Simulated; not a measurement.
```
CELL_PARAMETERS angstrom
      3.08313     5.32686     0.00453
      3.07163    -5.32023     0.00000
     -1.54392    -0.89138    -5.72754
ATOMIC_POSITIONS crystal
  Rh 0.50000 0.25000 0.50000
  Rh 0.50000 0.75000 0.50000
  Ga 0.00000 0.25000 0.50000
  Ga 0.00000 0.75000 0.50000
  Cu 0.00000 0.50000 0.00000
  Cu 0.00000 0.00000 0.00000
  Cu 0.50000 0.50000 0.00000
  Cu 0.50000 0.00000 0.00000
  O  0.10213 0.05106 0.32376
  O  0.10213 0.55106 0.32376
  O  0.61500 0.05750 0.32400
  O  0.61500 0.55750 0.32400
  O  0.89787 0.44894 0.67624
  O  0.89787 0.94894 0.67624
  O  0.38500 0.44250 0.67600
  O  0.38500 0.94250 0.67600
```

Levels used, each named beside its values: PBE (plane waves to 420 eV, PAW); HSE06 (plane waves to 420 eV, PAW). Geometries and values that name no level are of the first. Scalar-relativistic, without spin–orbit coupling; PBE gaps are too small against experiment. Its k-point mesh 5×4×4, Fermi–Dirac width 0.01 eV. HSE06 ran on meshes of its own (3×3×3); its edges and gaps are taken over the mesh and over extra points off it, mostly where PBE has its edges.

Q: Give the composition and order of this alloy cell, and its volume, bond lengths and gap.

A: A 16-atom cell of Cu(Ga,Rh)O2 started in the delafossite structure, site fractions Ga 0.500, Rh 0.500, short-range order -0.33 in the first shell of the mixed sites (0 is random, a negative value favours unlike neighbours), space group P2/m at the end, an ordered arrangement that its symmetry holds.
```
Quantity                                                                              Result
----------------------------------------------  --------------------------------------------
volume per atom                                                                     11.73 Å³
O–Rh bonds                                      2.062 Å on average, from 2.058 to 2.070 (12)
Ga–O bonds                                      2.022 Å on average, from 2.010 to 2.029 (12)
Cu–O bonds                                       1.855 Å on average, from 1.854 to 1.856 (8)
PBE gap over the mesh and listed points off it                                       0.91 eV
HSE06 gap (3×3×3 mesh)                                                               2.32 eV
```
